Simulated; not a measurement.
Start of a relaxation of (AlP)2/(GaP)7 zinc blende (111) superlattice on GaAs:

```yaml
crystal:
  lattice:
    - [4.06308, 0.00000, 0.00000]
    - [-2.03154, 3.51873, 0.00000]
    - [0.00000, 0.00000, 27.73053]
  atoms:
    - { symbol: Al, position: [0.00000, 0.00000, 0.00000] }
    - { symbol: P, position: [0.00000, 0.00000, 0.08333] }
    - { symbol: Al, position: [0.33333, 0.66667, 0.11111] }
    - { symbol: P, position: [0.33333, 0.66667, 0.19444] }
    - { symbol: Ga, position: [0.66667, 0.33333, 0.22222] }
    - { symbol: P, position: [0.66667, 0.33333, 0.30556] }
    - { symbol: Ga, position: [0.00000, 0.00000, 0.33333] }
    - { symbol: P, position: [0.00000, 0.00000, 0.41667] }
    - { symbol: Ga, position: [0.33333, 0.66667, 0.44444] }
    - { symbol: P, position: [0.33333, 0.66667, 0.52778] }
    - { symbol: Ga, position: [0.66667, 0.33333, 0.55556] }
    - { symbol: P, position: [0.66667, 0.33333, 0.63889] }
    - { symbol: Ga, position: [0.00000, 0.00000, 0.66667] }
    - { symbol: P, position: [0.00000, 0.00000, 0.75000] }
    - { symbol: Ga, position: [0.33333, 0.66667, 0.77778] }
    - { symbol: P, position: [0.33333, 0.66667, 0.86111] }
    - { symbol: Ga, position: [0.66667, 0.33333, 0.88889] }
    - { symbol: P, position: [0.66667, 0.33333, 0.97222] }
```

These are PBE (plane waves to 420 eV, PAW) values and carry that method's errors. No spin–orbit coupling. Its k-point mesh 9×9×1, Fermi–Dirac width 0.01 eV.

Held fixed: cell quantities a, b, angles; free forces relaxed under 0.02 eV/Å.

**Question.** What does it relax into, and how much energy is released?

**Answer.** The energy falls by 0.191 eV, and the end has space group P3m1, which the start had and the run cannot lower.

```yaml
crystal:
  lattice:
    - [4.06308, 0.00000, 0.00000]
    - [-2.03154, 3.51873, 0.00000]
    - [0.00000, 0.00000, 28.11628]
  atoms:
    - { symbol: Al, position: [0.00000, 0.00000, 0.99945] }
    - { symbol: P, position: [0.00000, 0.00000, 0.08435] }
    - { symbol: Al, position: [0.33333, 0.66667, 0.11013] }
    - { symbol: P, position: [0.33333, 0.66667, 0.19477] }
    - { symbol: Ga, position: [0.66667, 0.33333, 0.22117] }
    - { symbol: P, position: [0.66667, 0.33333, 0.30605] }
    - { symbol: Ga, position: [0.00000, 0.00000, 0.33227] }
    - { symbol: P, position: [0.00000, 0.00000, 0.41723] }
    - { symbol: Ga, position: [0.33333, 0.66667, 0.44349] }
    - { symbol: P, position: [0.33333, 0.66667, 0.52845] }
    - { symbol: Ga, position: [0.66667, 0.33333, 0.55471] }
    - { symbol: P, position: [0.66667, 0.33333, 0.63967] }
    - { symbol: Ga, position: [0.00000, 0.00000, 0.66593] }
    - { symbol: P, position: [0.00000, 0.00000, 0.75089] }
    - { symbol: Ga, position: [0.33333, 0.66667, 0.77715] }
    - { symbol: P, position: [0.33333, 0.66667, 0.86208] }
    - { symbol: Ga, position: [0.66667, 0.33333, 0.88849] }
    - { symbol: P, position: [0.66667, 0.33333, 0.97371] }
```
